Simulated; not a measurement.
# rock-salt TaN (1 1 1) on corundum (0 0 1), 3 O on N sites at each interface (film strained to the substrate, started from cuts of the bulks and a machine-learned relaxation)

A periodic stack without vacuum, rock-salt TaN (1 1 1) on corundum (0 0 1), 3 O on N sites at each interface (film strained to the substrate, started from cuts of the bulks and a machine-learned relaxation): substrate slab Al36O54, film O6N22Ta28, surface cells [[-1, 1], [-2, -1]] and [[-3, 2], [-2, -1]], film strained by +0.8 and +0.8 %, outermost planes Al/Al and N/Ta as cut, which need not be the usual terminations and can put a slab off its formula.

The start was prepared with a machine-learned potential, and the result is one local minimum, with the in-plane cell held and forces under 0.04 eV/Å; the film can end far from its bulk form. Here the O atoms were put on N sites at the start; at the Ta-terminated interface all three have left those sites and lie beyond most of the outermost Ta atoms, towards the corundum.

Level of theory: PBE (plane waves to 420 eV, PAW). Scalar-relativistic, without spin–orbit coupling; the runs are not spin-polarised; PBE gaps are too small against experiment. Its k-point mesh 4×4×1, Fermi–Dirac width 0.05 eV.

interface area: 60.1 Å²
period: 25.42 Å
gaps along the normal between the outermost atoms at the two interfaces: 2.00 and 1.05 Å (the second is set by one Ta atom that has moved out of its layer towards the corundum; the other Ta atoms of that layer lie farther back)
Al–Ta contacts across the interfaces within 1.22 times the sum of covalent radii: 13, mean 3.28 Å
O–Ta contacts across the interfaces within 1.22 times the sum of covalent radii: 3, mean 2.20 Å
Al–O contacts across the interfaces within 1.22 times the sum of covalent radii: 2, mean 1.97 Å
Al–N contacts across the interfaces within 1.22 times the sum of covalent radii: 2, mean 2.16 Å

```xyz
146
Lattice="8.3235 -0.0002 0.3113 4.1572 7.2120 0.2774 -1.8121 -1.5761 25.3474" Properties=species:S:1:pos:R:3 pbc="T T T"
Al     8.9865     4.8500     3.5059
Al     4.8491     2.4218     3.5439
Al     0.6807     0.0280     3.1405
Al     7.8568     2.4019     1.6267
Al     3.5370     0.0470     1.7780
Al     3.3651     4.8956     1.6962
Al     2.0820     2.4356     2.9421
Al     6.2991     0.0596     3.1573
Al     6.2032     4.8500     3.1134
Al     7.5766     2.4167     5.3089
Al     3.3762    -0.0188     5.1356
Al     3.3701     4.8229     5.2002
O      6.2184     3.1634     2.1053
O      2.0337     0.8490     2.0203
O     10.2719     5.7581     2.4840
O      9.1796     3.3550     2.2547
O      4.9849     1.0224     2.1799
O      4.8449     5.6906     2.2043
O      9.1009     1.6850     4.4797
O      9.0238     6.5131     4.5265
O      4.9093     4.0674     4.3337
O      3.3269     1.6760     4.2452
O     11.6458     6.5051     4.6970
O      7.4686     4.0622     4.3783
O     10.3884     3.9205     4.4876
O      6.1909     1.5116     4.4168
O      6.1799     6.3031     4.4157
O      3.6141     3.1444     1.9692
O      7.7318     0.8056     2.3278
O      7.6591     5.5503     2.2532
Al     7.4496     2.3551     8.0026
Al     3.2820    -0.0391     7.8187
Al     3.2846     4.7602     7.8863
Al     1.9757     2.3856     5.5940
Al     6.1507     0.0057     5.7615
Al     6.1388     4.8005     5.7857
Al     8.8488     4.7716     7.5611
Al     4.6926     2.3745     7.3926
Al     0.5337    -0.0417     7.2048
Al     1.8436     2.3335     9.4861
Al     5.9987    -0.0592     9.5868
Al     5.9831     4.7119     9.6874
O      8.7792     3.1341     6.6564
O      4.6049     0.7152     6.4903
O      4.6085     5.5176     6.5579
O      7.5142     0.9221     6.6132
O      7.4935     5.7108     6.6606
O      3.3358     3.3132     6.4546
O      7.5249     4.0271     8.8224
O      3.3635     1.6210     8.6315
O     11.6817     6.4153     9.0274
O     10.0701     4.0043     8.9149
O      5.9119     1.6043     8.7163
O      5.9133     6.4022     8.8266
O      8.8204     1.4195     8.8436
O      8.8123     6.2192     8.9098
O      4.6435     3.8143     8.7105
O      6.2297     3.1259     6.5718
O      2.0659     0.7051     6.3874
O     10.3744     5.5202     6.7709
Al     1.7623     2.2635    12.1149
Al     5.9166    -0.1318    12.1921
Al     5.8475     4.7070    12.3284
Al     8.7476     4.7346    10.2023
Al     4.5872     2.3121    10.0792
Al     0.4389    -0.0904     9.8949
Al     7.2887     2.2815    12.0074
Al     3.1044    -0.1044    11.8747
Al     3.1579     4.6713    11.9483
Al     8.6329     4.6707    13.1564
Al     4.5258     2.1805    13.5334
Al     0.2167    -0.0734    13.4304
O      3.0636     3.0514    10.8473
O      7.2274     0.6420    10.9288
O      7.2483     5.4621    11.0864
O      1.8070     0.8293    10.7626
O     10.0914     5.5928    11.1814
O      5.9595     3.2224    10.9302
O      5.9959     1.4391    13.0564
O      1.7030    -0.9047    12.9358
O     10.1318     3.8582    13.3133
O      8.6030     1.5619    13.1594
O      4.4307    -0.8351    13.0084
O      4.4389     3.8621    13.0925
O      7.1658     3.7946    13.1732
O      3.0637     1.3876    13.0403
O      7.2191    -1.0197    13.1026
O      8.8078     3.0870    11.0790
O      4.6541     0.6287    10.8523
O      4.6547     5.4262    10.9491
O      9.7027     5.6014    16.0862
O      6.7641     6.5939    16.0581
O      7.4328     3.5241    15.9913
N      4.3959     4.5303    15.8241
N      4.9219     1.6003    15.6386
N      2.0186     2.4971    15.7244
N     -0.2688     0.3480    15.4394
N      6.5927     1.8789    18.1083
N      3.7161     2.7709    17.9720
N      4.2856    -0.0913    17.9995
N      1.4637     0.8178    17.9536
N      6.0101     4.7522    18.1631
N      3.0622     5.7183    18.0422
N      9.2028     3.7711    18.2653
N      7.8457     5.1806    20.8134
N      0.6634    -0.9768    20.3869
N      5.5291     3.2778    20.7263
N      2.4391     4.3034    20.5360
N      3.0315     0.9932    20.4175
N      0.0408     1.9735    20.4030
N      6.0004    -0.0270    20.5982
O      3.3561     2.6136    25.1370
O      0.7997     3.4051    25.1858
O      2.1709    -0.9012    25.3434
N     -0.6559     0.3436    22.8230
N      4.2509     4.4513    23.0720
N      9.4248     5.4321    23.3116
N      7.1874     3.4137    23.1844
Ta     6.2256     0.1206    16.8848
Ta     3.1815     1.1190    16.4953
Ta     7.9234     5.2244    17.2203
Ta     4.8761     6.2715    17.0173
Ta     5.5964     3.2030    16.6385
Ta     2.5889     4.2219    16.4777
Ta     8.4982     1.9812    16.9927
Ta     7.2742     3.4889    19.3770
Ta     4.2705     4.3678    19.3862
Ta     4.9077     1.5023    19.4133
Ta     1.9197     2.5184    19.3381
Ta     2.4949    -0.7115    19.1031
Ta    -0.5100     0.3591    18.9358
Ta     9.5428     5.5911    19.4522
Ta     4.1533    -0.2500    21.8753
Ta     1.2931     0.7307    21.7890
Ta     6.0976     5.0033    22.1300
Ta     3.0426     5.8522    21.9023
Ta     3.5816     2.7392    21.7279
Ta     9.0714     3.6477    22.0536
Ta     6.3899     1.7074    21.9302
Ta     5.2068     2.8841    24.2184
Ta     2.4218     4.1398    24.1166
Ta     3.4528     0.7465    25.8217
Ta    -0.2491     2.0051    24.1107
Ta     0.5242    -1.0187    24.0344
Ta     5.7850    -0.0307    24.2695
Ta     7.6485     5.1449    24.5234
```
